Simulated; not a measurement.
## What Ga on a Cu site (arrangement A) does to Al2Cu

Take an 18-atom supercell of Al2Cu (space group I4/mcm, No. 140; a = 6.060 Å, c = 4.875 Å) at its relaxed geometry as the base.

Perturbation: a neutral Ga on a Cu site (arrangement A), atoms relaxed at fixed cell, starting from a slightly rattled geometry.

Level of theory: PBE (PAW, no spin-orbit coupling). Settings: 6×6×6 k-points, 0.05 eV Fermi–Dirac smearing.

```csv
quantity,base,changed,shift
pressure,0.0 GPa,2.7 GPa,+2.7 GPa
largest displacement of a host atom from its site in the perfect cell,–,0.10 Å,–
mean distance from the defect site to its nearest host atoms,2.44 Å,2.40 Å,-0.035 Å
```

Cost of the whole job for the changed cell (relaxation, final SCF and bands): very roughly 20 core-minutes.

The cell is small, so the values are those of an ordered compound at a high defect concentration; dilute-limit values will differ. All final runs are without spin polarisation. The defect cell is not spin-polarised.
